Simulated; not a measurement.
Results of r²SCAN (plane waves, PAW) for BaAl4 (I4/mmm, No. 139).

Numerical settings: plane-wave cutoff 560 eV, 18×18×18 k mesh, Fermi–Dirac smearing 0.05 eV, scalar-relativistic PAW data made under PBE.

The cell is scaled about its equilibrium volume:

Shape and atoms are relaxed at each volume.

```
V (Å³/atom)  P (GPa)   c (Å)  a (Å)
-----------  -------  ------  -----
22.680          2.42  11.205  4.499
23.152          1.15  11.266  4.533
23.625          0.01  11.329  4.567
24.097         -1.03  11.390  4.600
24.570         -1.96  11.452  4.632
```
